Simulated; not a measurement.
Native point defects in metastable 2H silicon carbide, C-rich limit (Δμ(C) = 0.00 eV, Δμ(Si) = -0.40 eV), Fermi level 0.20 eV above the valence-band maximum.

The numbers are results of PBE, PAW (plane waves to 420 eV), not measurements. Cell and caveats: 96-site cell; 2×2×2 shifted k-points; host gap 2.31 eV; charged states image-corrected; corrections pass 1 eV, so highly charged states may be off by several tenths; flagged in the runs: for some of the defects a doubtful potential alignment, a host whose relaxation on this sampling wasn't shown to rest, a strain field that reaches the edge of the cell. The C interstitials are named by where they started: at q = +2 both void starts also relaxed to a split pair with a lattice C (C–C 1.27 Å), so their near-equal energies don't belong to a C atom sitting in the void.

```csv
defect,charge,E_f at the VBM (eV)
C interstitial started as a split pair with C,+2,4.95
C interstitial started as a split pair with C,+1,5.29
C interstitial started as a split pair with C,0,6.37
C interstitial started as a split pair with C,−1,8.10
C interstitial started as a split pair with C,−2,10.24
C interstitial [void with 3C3Si nearest],+2,4.96
C interstitial [void with 3C3Si nearest],+1,5.29
C interstitial [void with 3C3Si nearest],0,6.37
C interstitial [void with 1C3Si nearest],+2,4.95
C interstitial [void with 1C3Si nearest],+1,5.30
C interstitial [void with 1C3Si nearest],0,6.45
Si vacancy,0,7.24
Si vacancy,−1,7.81
Si vacancy,−2,9.35
Si vacancy,−3,11.36
C on the Si site,0,3.21
```

### Question
Which of these defects is cheapest at this Fermi level, each in its lowest charge state (E_f = E_f(VBM) + q E_F)?

### Answer
C on the Si site: q = 0, 3.21 + (0)(0.2) = 3.21 eV; C interstitial started as a split pair with C: q = +2, 4.95 + (+2)(0.2) = 5.35 eV; C interstitial [void with 1C3Si nearest]: q = +2, 4.95 + (+2)(0.2) = 5.35 eV; C interstitial [void with 3C3Si nearest]: q = +2, 4.96 + (+2)(0.2) = 5.36 eV; Si vacancy: q = 0, 7.24 + (0)(0.2) = 7.24 eV. Not listed: C vacancy, Si interstitial, Si interstitial started as a split pair with Si, Si on the C site. The cheapest of those listed is C on the Si site.
